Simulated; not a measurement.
```xyz
32
Lattice="8.7182 -0.0005 0.0001 -4.3595 7.5509 0.0000 0.0002 0.0001 14.2176" Properties=species:S:1:pos:R:3 pbc="T T T"
Cd     0.0027     2.5074     0.0036
Cd     0.0570     2.4877     7.0795
Cd    -2.1867     6.2995     0.0036
Cd    -2.1766     6.3564     7.0795
Cd     4.3558     2.5148     0.0306
Cd     4.3017     2.4836     7.1738
Cd     2.1855     6.2957    -0.0367
Cd     2.1751     6.2897     7.1040
Cd     2.1850     1.2615     3.6775
Cd     2.2373     1.2917    10.6382
Cd     0.0029     5.0356     3.5370
Cd    -0.0062     5.0304    10.6400
Cd     6.5369     1.2565     3.5766
Cd     6.4797     1.2982    10.6115
Cd     4.3566     5.0329     3.5766
Cd     4.3641     4.9625    10.6115
Se     0.0164     2.4992     2.6937
Se     0.0093     2.5055     9.7609
Se    -2.1869     6.3155     2.6937
Se    -2.1851     6.3062     9.7609
Se     4.3456     2.5089     2.7080
S      4.3491     2.5110     9.7661
Se     2.1877     6.2970     2.6535
Se     2.1844     6.2951     9.7821
S      2.1918     1.2654     6.2674
Se     2.1892     1.2639    13.3182
Se    -0.0063     5.0303     6.2185
Se    -0.0085     5.0290    13.3266
Se     6.5248     1.2720     6.2579
Se     6.5285     1.2731    13.3035
Se     4.3640     5.0147     6.2579
Se     4.3668     5.0173    13.3035
```

The mixing enthalpy is taken against the end members in the wurtzite type, relaxed in the same cell and mesh.

Calculation: PBE (plane waves to 420 eV, PAW). No spin–orbit coupling; PBE gaps are too small against experiment. Its k-point mesh 4×4×2, Fermi–Dirac width 0.01 eV.

Task: Give the composition and order of this alloy cell, and its volume, bond lengths, mixing enthalpy and gap.

Result: A 32-atom cell of Cd(S,Se) started in the wurtzite structure, site fractions S 0.125, Se 0.875, short-range order -0.05 among the nearest mixed sites (0 is random, a negative value favours unlike neighbours), space group Cm at the end.
- volume per atom: 29.25 Å³
- Cd–Se bonds (within 1.22 times the sum of covalent radii): 2.680 Å on average, from 2.669 to 2.693 (56)
- Cd–S bonds (within 1.22 times the sum of covalent radii): 2.592 Å on average, from 2.590 to 2.600 (8)
- mixing enthalpy per site of the mixed sublattice: 5 meV
- departure of the mean lattice parameter from Vegard's line: under 0.15 %, inside the noise of the relaxations
- PBE gap over the mesh and listed points off it: 0.59 eV
